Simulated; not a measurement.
We consider PbI2 (R-3m, No. 166, 6 atoms in the cell; start mp-540789), described by r²SCAN-D4 (plane waves, PAW).

Run with plane-wave cutoff 500 eV, 10×10×10 k mesh, gaussian smearing 0.02 eV, scalar-relativistic PAW data made under PBE.

Cell (relaxed at this level):

PbI2 is modelled in the trigonal space group R-3m, hexagonal axes (No. 166), Pearson symbol hR6. Conventional cell: a = 4.5958 Å, b = 4.5958 Å, c = 42.8839 Å, α = 90.00°, β = 90.00°, γ = 120.00°. Pb1 on 3a is coordinated by 6 I at 3.245 Å (octahedral). Pb2 on 3b has 6 I at 3.245 Å (octahedral). I1 on 6c is surrounded by 3 Pb at 3.245 Å (trigonal pyramidal). I2 on 6c is coordinated by 3 Pb at 3.245 Å (trigonal pyramidal). (Neighbours: up to the widest gap in distance over summed covalent radii, below 1.35, at either atom; cation-cation and far metal-metal contacts left out.)
(The calculation used a cell of 6 atoms; values per cell refer to that cell.)

Q: Predict the band gap.

A: 
band gap: 2.69 eV (on the SCF k mesh)

Note: the relaxation could not lower the start's symmetry, so the cell can be a saddle point above a distorted one.

Spin–orbit coupling is not included; with these elements it can move the gap by several tenths of an eV or more.

Computed values are for the static lattice.

It cost roughly 17 core-minutes of CPU time.

A start named mp-… is a Materials Project structure, which need not be a measured phase.

The program is a code for electronic structure.
